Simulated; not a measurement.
System: CsCaBr3 (Pm-3m, No. 221, 5 atoms in the cell; start mp-30056). Method: PBEsol (PAW).

Numerical settings: plane-wave cutoff 500 eV, 8×8×8 k mesh, Fermi–Dirac smearing 0.05 eV, scalar-relativistic PAW data made under PBE.

Cell (relaxed at this level):

```
CELL_PARAMETERS angstrom
      5.63799     0.00000     0.00000
      0.00000     5.63799     0.00000
      0.00000     0.00000     5.63799
ATOMIC_POSITIONS crystal
  Cs 0.00000 0.00000 0.00000
  Ca 0.50000 0.50000 0.50000
  Br 0.50000 0.00000 0.50000
  Br 0.00000 0.50000 0.50000
  Br 0.50000 0.50000 0.00000
```

Q: What does this level give for the band gap?

A: 
- band gap = 4.41 eV (on the SCF k mesh)

Note: the relaxation could not lower the start's symmetry, so the cell can be a saddle point above a distorted one.

Spin–orbit coupling is not included.

The computed numbers hold no vibrational or temperature effects.

Computing time: very roughly 30 core-seconds.

A start named mp-… is a Materials Project structure, which need not be a measured phase.
